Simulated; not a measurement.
Cubic perovskite TlCdF3 was calculated with PBE (PAW).

Settings: plane-wave cutoff 520 eV, 8×8×8 k mesh, Fermi–Dirac smearing 0.01 eV, scalar-relativistic PAW data made under PBE.

Response to compression and expansion:

| V (Å³/atom) | P (GPa) | direct gap at Γ (eV) | smallest gap on the k mesh (eV) |
|---|---|---|---|
| 17.002 | 4.10 | 6.563 | 3.783 |
| 17.363 | 2.57 | 6.341 | 3.818 |
| 17.725 | 1.21 | 6.128 | 3.847 |
| 18.087 | 0.01 | 5.925 | 3.871 |
| 18.448 | -1.06 | 5.730 | 3.890 |
| 18.810 | -2.01 | 5.543 | 3.904 |
| 19.172 | -2.85 | 5.364 | 3.913 |

The fundamental gap (3.87 eV at the equilibrium volume, with added k points) lies elsewhere than Γ–Γ.

Note: the relaxation could not lower the start's symmetry, so the cell can be a saddle point above a distorted one; the volume lies 6 % above that of the published cell.

Spin–orbit coupling is not included; with these elements it can move the gap by several tenths of an eV or more.
